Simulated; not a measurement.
Start of a relaxation of (Si)1/(GaP)7 zinc blende (110) superlattice on Si:

```xyz
16
Lattice="3.8690 0.0000 0.0000 0.0000 5.4673 0.0000 0.0000 0.0000 15.6445" Properties=species:S:1:pos:R:3 pbc="T T T"
Si     0.0000     0.0000     0.0000
Si     1.9345     1.3668     0.0000
Ga     1.9345     2.7337     1.9465
P      0.0000     4.1005     1.9465
Ga     0.0000     0.0000     3.9051
P      1.9345     1.3668     3.9051
Ga     1.9345     2.7337     5.8637
P      0.0000     4.1005     5.8637
Ga     0.0000     0.0000     7.8223
P      1.9345     1.3668     7.8223
Ga     1.9345     2.7337     9.7808
P      0.0000     4.1005     9.7808
Ga     0.0000     0.0000    11.7394
P      1.9345     1.3668    11.7394
Ga     1.9345     2.7337    13.6980
P      0.0000     4.1005    13.6980
```

The numbers are results of PBE (plane waves to 420 eV, PAW), not measurements. No spin–orbit coupling. Its k-point mesh 6×5×2, Fermi–Dirac width 0.01 eV.

Held fixed: cell quantities a, b, angles; free forces relaxed under 0.02 eV/Å.

Q: What does it relax into, and how much energy is released?

A: The energy falls by 0.100 eV, and the end has space group Pmm2, which the start had and the run cannot lower.

```xyz
16
Lattice="3.8690 0.0000 0.0000 0.0000 5.4673 0.0000 0.0000 0.0000 15.6040" Properties=species:S:1:pos:R:3 pbc="T T T"
Si     0.0000    -0.0955     0.0000
Si     1.9345     1.2359     0.0000
Ga     1.9345     2.6849     1.9169
P      0.0000     4.0951     1.9145
Ga     0.0000     0.0367     3.8749
P      1.9345     1.4073     3.9158
Ga     1.9345     2.7598     5.8587
P      0.0000     4.1345     5.8359
Ga     0.0000     0.0268     7.8020
P      1.9345     1.3999     7.8020
Ga     1.9345     2.7598     9.7453
P      0.0000     4.1345     9.7681
Ga     0.0000     0.0367    11.7291
P      1.9345     1.4073    11.6882
Ga     1.9345     2.6849    13.6870
P      0.0000     4.0951    13.6895
```
